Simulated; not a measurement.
Here is the system:

```
CELL_PARAMETERS angstrom
      5.25663     0.00000     0.00000
      0.00000     5.05013     0.00000
      0.00000     0.00000     5.11097
ATOMIC_POSITIONS crystal
  Zr 0.03131 0.26697 0.24841
  Zr 0.96869 0.73303 0.74841
  Zr 0.53131 0.73303 0.24841
  Zr 0.46869 0.26697 0.74841
  O  0.36566 0.06814 0.10653
  O  0.63434 0.93186 0.60653
  O  0.86566 0.93186 0.10653
  O  0.13434 0.06814 0.60653
  O  0.23083 0.53733 0.00106
  O  0.76917 0.46267 0.50106
  O  0.73083 0.46267 0.00106
  O  0.26917 0.53733 0.50106
```

No spin polarisation.

Calculations: PBEsol, PAW, 420 eV (no spin-orbit coupling). Settings: 5×5×5 k-points, 0.05 eV Fermi–Dirac smearing.

Problem. Predict the stress (xx, yy, zz, yz, xz, xy; compression positive).

Solution. (-0.89, -1.01, -2.93, 0.00, 0.00, 0.00) GPa.

Problem. Estimate the space group.

Solution. Pca2_1 (No. 29).

The cells carry an imposed strain or load. No phonon test of stability was made. The cell was made from ZrO2 (space group Pca2_1, No. 29) by this change: uniaxial strain ε_zz = +0.80 %. This is not the structure that ZrO2 has at room temperature and ambient pressure.
